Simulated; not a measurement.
Take CdS in the zinc blende structure (space group F-43m, No. 216; a = 5.824 Å) as the base. Axes: x, y, z lie along the cube axes.

It is then changed as follows: tensor shear ε_yz = +0.79 % (engineering shear γ = 0.0158); the atoms relax in the strained cell.

Levels (PAW): PBEsol (420 eV, no SOC); HSE06+SOC (420 eV, noncollinear with spin-orbit coupling).

The geometry is relaxed with PBEsol.

| Item | Value |
|---|---|
| PBEsol band gap | 0.98 eV |
| PBEsol valence-band top at Γ | 0.00, -0.03, -0.06 eV |

Q: What does HSE06+SOC give at this geometry for the band gap and valence-band top at Γ?

A: The band gap increases by 1.15 eV, from 0.98 eV to 2.13 eV; the valence-band top at Γ (three highest Kramers pairs, from the VBM) changes from 0.00, -0.03, -0.06 eV to 0.00, -0.04, -0.09 eV.

Single points use the geometry relaxed with PBEsol. The spin-orbit shifts are approximate. No phonon test of stability was made.
